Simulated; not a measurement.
**CaSe, response to strain**

The parent structure is CaSe in the rock salt structure (space group Fm-3m, No. 225; a = 5.869 Å). Axes: x, y, z lie along the cube axes.

Strains are applied to the cell and any free atomic positions relax.

The values are results of an electronic-structure code, PBEsol, PAW, cutoff 420 eV, without spin-orbit coupling, not measurements.

Notes on the quantities. energy relative to the base: free energy F.

```csv
change,shortest interatomic distance,energy relative to the base,gap character,electron mass
base,293.4 pm,0 meV/atom,–,"1.4 mₑ along k, 0.27 mₑ across (at X)"
uniaxial strain ε_zz = −3.00 %,284.6 pm,+9.5 meV/atom,"indirect, Γ → M","1.3 mₑ along k, 0.27 mₑ across (at X)"
uniaxial strain ε_zz = −2.00 %,287.6 pm,+4.0 meV/atom,"indirect, Γ → M","1.4 mₑ along k, 0.27 mₑ across (at X)"
uniaxial strain ε_zz = −1.50 %,289.0 pm,+2.2 meV/atom,"indirect, Γ → M","1.4 mₑ along k, 0.27 mₑ across (at X)"
uniaxial strain ε_zz = −1.00 %,290.5 pm,+1.0 meV/atom,"indirect, Γ → M","1.4 mₑ along k, 0.27 mₑ across (at X)"
uniaxial strain ε_zz = +1.00 %,293.4 pm,+0.9 meV/atom,"indirect, Γ → X","1.4 mₑ along k, 0.27 mₑ across (at X)"
uniaxial strain ε_zz = +1.50 %,293.4 pm,+2.0 meV/atom,"indirect, Γ → X","1.4 mₑ along k, 0.28 mₑ across (at X)"
uniaxial strain ε_zz = +2.00 %,293.4 pm,+3.4 meV/atom,"indirect, Γ → X","1.4 mₑ along x, 0.27 mₑ along y, 0.29 mₑ along z (at X)"
uniaxial strain ε_zz = +2.50 %,293.4 pm,+5.3 meV/atom,"indirect, Γ → X","1.4 mₑ along x, 0.27 mₑ along y, 0.29 mₑ along z (at X)"
uniaxial strain ε_zz = +3.00 %,293.4 pm,+7.4 meV/atom,"indirect, Γ → X","1.4 mₑ along x, 0.27 mₑ along y, 0.29 mₑ along z (at X)"
```

Masses are band curvatures over ±0.01 Å⁻¹ around the edge. Along k means along the line from Γ to the band edge. Whether these cells are dynamically stable was not tested. k-point labels follow each cell's own Brillouin zone.
